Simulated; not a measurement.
End structure of a 2x1 cell of the 1x1 (101) surface of anatase TiO2 (cut with top plane O), relaxed from a rattled start:

Host crystal: anatase TiO2, with a band gap (PBE, scalar-relativistic without spin-orbit coupling).

```xyz
36
Lattice="7.5975 0.0000 0.0000 1.8994 5.2090 0.0000 0.0000 0.0000 28.5000" Properties=species:S:1:pos:R:3 pbc="T T T"
O      1.8994     2.2734     9.5548
O      5.6981     2.2734     9.5548
Ti     1.8994     3.8696    10.4672
Ti     5.6981     3.8696    10.4672
O      3.7988     4.3968    10.2347
O      7.5975     4.3968    10.2347
O      3.7988     0.6610    10.9426
O      7.5975     0.6610    10.9426
Ti     1.8994     1.0646    10.9433
Ti     5.6981     1.0646    10.9433
O      1.8994     2.8956    11.9562
O      5.6981     2.8956    11.9562
O      1.8994     0.6402    13.0347
O      5.6981     0.6402    13.0347
Ti     1.8996     2.3934    13.9583
Ti     5.6981     2.3932    13.9585
O      3.7988     2.8127    13.9990
O      7.5977     2.8128    13.9989
O      1.8995     4.3243    14.5012
O      5.6983     4.3244    14.5009
Ti     3.7984     4.7453    14.5409
Ti     7.5973     4.7447    14.5410
O      1.8998     1.2875    15.4650
O      5.6981     1.2874    15.4648
O      3.7989     4.2433    16.5435
O      7.5986     4.2429    16.5430
Ti     1.9007     0.8650    17.5562
Ti     5.6992     0.8649    17.5557
O      3.7995     1.2687    17.5564
O      7.5984     1.2683    17.5577
O      1.9003     2.7410    18.2663
O      5.6989     2.7407    18.2649
Ti     3.7996     3.2691    18.0326
Ti     7.5985     3.2689    18.0322
O      3.8006     4.8654    18.9451
O      7.5977     4.8653    18.9445
```

Set-up: 36 atoms, 9.5 Å thick at the start (thin: gaps and levels are the slab's own); mesh 3x4x1; 0.01 eV smearing; dipole correction on; 14 atoms held, the rest relaxed; no symmetry held; no spin, no spin-orbit, no U.

Problem. What highest filled level below the top vacuum level does PBE give?

Solution. 7.49 eV

Problem. Predict the gap of the slab on its k-mesh from PBE.

Solution. 2.55 eV
